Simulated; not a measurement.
Sc_Al+V_N in wurtzite AlN (the name describes the start): one set of geometries, relaxed with PBE, evaluated (PAW, plane waves to 420 eV, 500 eV under r2SCAN) with PBE, r2SCAN.

Cell and caveats: 96-site cell; 2×2×2 shifted k-points; start: the Al site; N 1.90 Å away; charged states image-corrected; energies good to tenths of an eV; relaxed from one start, so a lower configuration may exist; flagged in the runs: a host whose relaxation on this sampling wasn't shown to rest.

```
quantity                                                                     PBE  r2SCAN
--------------------------------------------------------------------------  ----  ------
host gap (eV)                                                               4.03    4.67
ε(+2/+1) above the VBM (eV)                                                 0.24    0.56
ε(+1/0) above the VBM (eV)                                                  2.76    3.03
ε(0/−1) above the VBM (eV)                                                  3.28    3.56
largest moment on one atom at charge +2 (μB)                                0.05    0.05
neutral formation energy against fcc Al, N2 molecule in a box, hcp Sc (eV)  4.91    5.48
largest moment on one atom at charge 0 (μB)                                 0.14    0.15
largest moment on one atom at charge −1 (μB)                                0.28    0.28
```

PBE narrows the gap by 0.64 eV against r2SCAN, the highest level run, and puts the levels shown 0.29 eV lower above the valence-band maximum on average (from the rounded values).

The program is a code for electronic structure.
